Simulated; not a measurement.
Start of a relaxation of zinc blende MgTe, (111) cell, strained to HgSe (MgTe held in this type, which need not be the stable form; held in plane at the lattice of HgSe):

```xyz
6
Lattice="4.4268 0.0000 0.0000 -2.2134 3.8337 0.0000 0.0000 0.0000 11.5175" Properties=species:S:1:pos:R:3 pbc="T T T"
Mg     0.0000     0.0000     0.0000
Te     0.0000     0.0000     2.8794
Mg     0.0000     2.5558     3.8392
Te     0.0000     2.5558     6.7185
Mg     2.2134     1.2779     7.6783
Te     2.2134     1.2779    10.5577
```

Level of theory: PBE (plane waves to 420 eV, PAW). No spin–orbit coupling. Its k-point mesh 9×9×3, Fermi–Dirac width 0.01 eV.

Held fixed: cell quantities a, b, angles; free forces relaxed under 0.01 eV/Å.

Question: What does it relax into, and how much energy is released?

Answer: The energy falls by 0.053 eV, and the end has space group R3m, which the start had and the run cannot lower.

```xyz
6
Lattice="4.4268 0.0000 0.0000 -2.2134 3.8337 0.0000 0.0000 0.0000 11.6146" Properties=species:S:1:pos:R:3 pbc="T T T"
Mg     0.0000     0.0000     0.0491
Te     0.0000     0.0000     2.8546
Mg     0.0000     2.5558     3.9206
Te     0.0000     2.5558     6.7261
Mg     2.2134     1.2779     7.7921
Te     2.2134     1.2779    10.5976
```
